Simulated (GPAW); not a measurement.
# A self-consistent single point of HgS (P3_221, 6 atoms in the cell) with GPAW

Level of theory: PBE, GPAW PAW datasets PBE (gpaw-data 1.0.1) (plane waves; GPAW 25.7.0).

Input:

```python
from ase import Atoms
from ase.units import GPa
from gpaw import GPAW

atoms = Atoms(['Hg', 'Hg', 'Hg', 'S', 'S', 'S'],
              cell=[[4.430710, 0.000000, 0.000000],
                    [-2.215355, 3.837107, 0.000000],
                    [0.000000, 0.000000, 9.745590]],
              scaled_positions=[[0.241550, 0.000000, 0.666667],
                                [0.000000, 0.241550, 0.333333],
                                [0.758450, 0.758450, 0.000000],
                                [0.543490, 0.000000, 0.166667],
                                [0.000000, 0.543490, 0.833333],
                                [0.456510, 0.456510, 0.500000]],
              pbc=True)

calc = GPAW(mode={'name': 'pw', 'ecut': 550},
            xc='PBE',
            kpts={'size': (5, 5, 2), 'gamma': True},
            occupations={'name': 'fermi-dirac', 'width': 0.0},
            nbands=-6,
            convergence={'density': 1e-05, 'bands': -4},
            symmetry={'symmorphic': False, 'tolerance': 0.0005},
            maxiter=150)

atoms.calc = calc

energy = atoms.get_potential_energy()
print('Energy (eV):', round(energy, 6))
forces = atoms.get_forces()
print('Forces (eV/Ang):')
print(forces.round(5))
stress = atoms.get_stress()
print('Stress (GPa, Voigt):', (stress / GPa).round(4))
```

Log, with long lists cut:

```
Input parameters:
  convergence: {bands: -4,
                density: 1e-05}
  kpts: {gamma: True,
         size: (5, 5, 2)}
  maxiter: 150
  mode: {ecut: 550,
         name: pw}
  nbands: -6
  occupations: {name: fermi-dirac,
                width: 0.0}
  symmetry: {symmorphic: False,
             tolerance: 0.0005}
  xc: PBE

species:
  Hg:
    name: Mercury
    Z: 80.0
    valence: 18
    core: 62
    charge: 0.0
    file: Hg.PBE.gz

    # Using partial waves for Hg as LCAO basis

  S:
    name: Sulfur
    Z: 16.0
    valence: 6
    core: 10
    charge: 0.0
    file: S.PBE.gz

    # Using partial waves for S as LCAO basis

Reference energy: -1632040.195875  # eV

Spin-paired calculation

Convergence criteria:
 Maximum [total energy] change in last 3 cyles: 0.0005 eV / valence electron
 Maximum integral of absolute [dens]ity change: 1e-05 electrons / valence electron
 Maximum integral of absolute [eigenst]ate change: 4e-08 eV^2 / valence electron
 Maximum number of scf [iter]ations: 150

Symmetries present (total): 6
Symmetries with fractional translations: 4
50 k-points: 5 x 5 x 2 Monkhorst-Pack grid + [0.000000,0.000000,1/4]
10 k-points in the irreducible part of the Brillouin zone
       k-points in crystal coordinates                weights
   0:     0.00000000    0.00000000    0.00000000          1/50
   1:     0.00000000    0.00000000    0.50000000          1/50
   2:     0.20000000    0.00000000    0.00000000          6/50
   [... 7 lines left out ...]

Wave functions: Plane wave expansion
  Cutoff energy: 550.000 eV
  Number of coefficients (min, max): 4840, 4891
  Pulay-stress correction: 0.000000 eV/Ang^3 (de/decut=0.000000)

Occupation numbers: # Zero width

Eigensolver

Densities:
  Coarse grid: 24*24*54 grid
  Fine grid: 48*48*108 grid
  Total Charge: 0.000000

Density mixing:
  Method: separate
  Backend: pulay
  Linear mixing parameter: 0.05
  old densities: 5
  Damping of long wavelength oscillations: 50

Hamiltonian:
  XC and Coulomb potentials evaluated on a 48*48*108 grid
  External potential:
    NoExternalPotential

XC parameters: PBE with 2 nearest neighbor stencil

Number of atoms: 6
Number of atomic orbitals: 48
Number of bands in calculation: 42
Number of valence electrons: 72
Bands to converge: 38

Density initialized from atomic densities
  42 bands from LCAO basis set

Atomic positions and initial magnetic moments

Positions:
   0 Hg     1.070238    0.000000    6.497063    ( 0.0000,  0.0000,  0.0000)
   1 Hg    -0.535119    0.926853    3.248527    ( 0.0000,  0.0000,  0.0000)
   2 Hg     1.680236    2.910254    0.000000    ( 0.0000,  0.0000,  0.0000)
   3 S      2.408047    0.000000    1.624268    ( 0.0000,  0.0000,  0.0000)
   4 S     -1.204023    2.085429    8.121322    ( 0.0000,  0.0000,  0.0000)
   5 S      1.011332    1.751678    4.872795    ( 0.0000,  0.0000,  0.0000)

Unit cell:
           periodic     x           y           z      points  spacing
  1. axis:    yes    4.430710    0.000000    0.000000    24     0.1599
  2. axis:    yes   -2.215355    3.837107    0.000000    24     0.1599
  3. axis:    yes    0.000000    0.000000    9.745590    54     0.1805

  Lengths:   4.430710   4.430710   9.745590
  Angles:   90.000000  90.000000 120.000003

Effective grid spacing dv^(1/3) = 0.1746

     iter     time        total  log10-change:
                         energy   eigst   dens
iter:   1 --:--:--   -17.526139   +0.03
iter:   2 --:--:--   -17.185168   -0.88  -1.25
iter:   3 --:--:--   -15.962859   -0.76  -1.29
iter:   4 --:--:--   -16.024502   -1.51  -1.63
iter:   5 --:--:--   -16.692618   -1.33  -1.68
iter:   6 --:--:--   -16.037370   -1.51  -1.72
iter:   7 --:--:--   -16.029289   -2.95  -2.32
iter:   8 --:--:--   -16.025249c  -3.44  -2.35
iter:   9 --:--:--   -16.035930c  -3.59  -2.62
iter:  10 --:--:--   -16.033953c  -4.29  -2.65
iter:  11 --:--:--   -16.036864c  -4.57  -2.69
iter:  12 --:--:--   -16.025179c  -2.92  -2.66
iter:  13 --:--:--   -16.024994c  -4.43  -3.07
   [... 5 lines left out ...]
iter:  19 --:--:--   -16.025091c  -5.76  -3.66
iter:  20 --:--:--   -16.025083c  -6.51  -3.77
iter:  21 --:--:--   -16.025059c  -6.20  -3.82
iter:  22 --:--:--   -16.025057c  -6.91  -3.85
iter:  23 --:--:--   -16.025060c  -7.15  -3.87
iter:  24 --:--:--   -16.025059c  -7.71c -3.92
iter:  25 --:--:--   -16.025060c  -6.97  -4.00
iter:  26 --:--:--   -16.025058c  -6.96  -4.26
iter:  27 --:--:--   -16.025057c  -7.56c -4.35
iter:  28 --:--:--   -16.025057c  -7.29  -4.40
iter:  29 --:--:--   -16.025057c  -8.17c -4.50
iter:  30 --:--:--   -16.025057c  -7.81c -4.55
iter:  31 --:--:--   -16.025057c  -8.47c -4.68
iter:  32 --:--:--   -16.025057c  -8.98c -4.68
iter:  33 --:--:--   -16.025057c  -7.70c -4.72
iter:  34 --:--:--   -16.025057c  -8.93c -5.18c

Converged after 34 iterations.

Dipole moment: (0.000000, 0.000000, 0.000000) |e|*Ang

Energy contributions relative to reference atoms: (reference = -1632040.195875)

Kinetic:        +71.030909
Potential:      -59.916603
External:        +0.000000
XC:             -20.895869
Entropy (-ST):   +0.000000
Local:           -6.243493
SIC:             +0.000000
--------------------------
Free energy:    -16.025057
Extrapolated:   -16.025057

Showing only first 2 kpts
 Kpt  Band  Eigenvalues  Occupancy
  0    34      2.93023    2.00000
  0    35      2.93027    2.00000
  0    36      4.65266    0.00000
  0    37      6.40809    0.00000

  1    34      2.94172    2.00000
  1    35      2.94175    2.00000
  1    36      5.44780    0.00000
  1    37      5.44781    0.00000

Fermi level: 3.79721

Gap: 1.711 eV
Transition (v -> c):
  (s=0, k=1, n=35, [0.00, 0.00, 0.50]) -> (s=0, k=0, n=36, [0.00, 0.00, 0.00])
Direct/indirect transitions are different
Direct gap: 1.722 eV
Transition at: (s=0, k=0, n=35, [0.00, 0.00, 0.00])
Energy (eV): -16.025057

Forces in eV/Ang:
  0 Hg   -0.00383    0.00000    0.00000
  1 Hg    0.00191   -0.00331    0.00000
  2 Hg    0.00191    0.00331    0.00000
  3 S     0.00841    0.00000    0.00000
  4 S    -0.00421    0.00728   -0.00000
  5 S    -0.00421   -0.00728    0.00000

Stress tensor:
     0.000572     0.000000     0.000000
    -0.000000     0.000572    -0.000000
     0.000000    -0.000000     0.000190
Stress (GPa, Voigt): [ 0.0917  0.0917  0.0304 -0.      0.      0.    ]
```

The run converged in 34 iterations. GPAW prints stress with tension positive.

The starting cell comes from a database of computed structures (which also holds hypothetical and non-ambient phases and stackings), without a prior relaxation at this level. Spin-orbit coupling is off.

Cost on one core of a shared machine: roughly 90 s.
